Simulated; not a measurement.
Band offsets of ZnO less AlN at a (11-20) junction, both in the wurtzite type on the lattice of AlN, plain interfaces, from a 7/7 superlattice relaxed at PBE. Every level ran on that geometry; hybrids on coarser meshes.

Levels used, each named beside its values: PBE (plane waves to 420 eV, PAW); r2SCAN (plane waves to 500 eV, PAW); PBE with spin-orbit coupling (plane waves to 420 eV, PAW); HSE06 (plane waves to 420 eV, PAW); HSE06 with spin-orbit coupling (plane waves to 420 eV, PAW). Geometries and values that name no level are of the first. Values not marked SOC have no spin–orbit coupling; PBE gaps are too small against experiment. Its k-point mesh 5×5×1, Fermi–Dirac width 0.01 eV. HSE06 ran on meshes of its own (4×4×6, 3×4×1, 3×4×5); its edges and gaps are taken over the mesh and over extra points off it, mostly where PBE has its edges.

```csv
level,valence offset (eV),conduction offset (eV),alignment
PBE,-0.21,-3.47,type II
r2SCAN,-0.28,-3.74,type II
PBE+SOC,-0.20,-3.47,type II
"HSE06 edges, PBE line-up",?,?,?
HSE06,?,?,–
HSE06+SOC,?,?,?
```

Q: Complete the blanks.

A: 
- HSE06 edges, PBE line-up, valence offset (eV): -0.57
- HSE06 edges, PBE line-up, conduction offset (eV): -3.48
- HSE06 edges, PBE line-up, alignment: type II
- HSE06, valence offset (eV): -0.69
- HSE06, conduction offset (eV): -3.60
- HSE06+SOC, valence offset (eV): -0.69
- HSE06+SOC, conduction offset (eV): -3.60
- HSE06+SOC, alignment: type II

Against the last row, PBE's valence offset differs by +0.48 eV and its conduction offset by +0.13 eV (PBE less that row).
